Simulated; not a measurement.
Step by step: formation energy of InAs (wurtzite, P6₃mc) from the elements

Consider the formation energy of InAs (wurtzite, P6₃mc) from the elements. Reaction: As (R-3m) + In (I4/mmm) → InAs (wurtzite). Negative: the products are lower in energy. The value is per atom of the solid.

InAs (wurtzite, P6₃mc), 4 atoms in the cell; this is a cell whose start was taken from, or built on, an entry of a structure database, and that this text hasn't matched to a measured one. Conventional cell: a = b = 4.311 Å, c = 7.089 Å, α = β = 90.00°, γ = 120.00°.

The program with PAW potentials; structures come from PBE+D3(BJ) relaxations, nuclei static, no net charge. The program runs with its PAW set soft_1. Other levels take these structures. The lattices are those relaxed with PBE+D3(BJ), so at other levels the solids can be strained, which adds to the spread. The runs are scalar-relativistic, without spin-orbit coupling.

Total energies of the cells in eV, at zero smearing width. They compare only within one column; the weights balance every element.

```tsv
cell	atoms	weight	r2SCAN+D4	RPBE
InAs (wurtzite)	4	+1	-20954.92991	-20937.63099
As (R-3m)	2	−1	-9729.44313	-9723.89934
In (I4/mmm)	1	−2	-5611.99458	-5606.31209
```

r2SCAN+D4: (-20954.92991) − (-9729.44313) − 2 × (-5611.99458) = -1.498 eV; dividing by 4 atoms gives -0.37 eV/atom.

RPBE: (-20937.63099) − (-9723.89934) − 2 × (-5606.31209) = -1.107 eV; dividing by 4 atoms gives -0.28 eV/atom.

What follows from the r2SCAN+D4 value: A formula unit of InAs has 2 atoms, so it forms with -0.3744 × 2 = -0.749 eV, or -72.3 kJ/mol at 96.485 kJ/mol per eV.
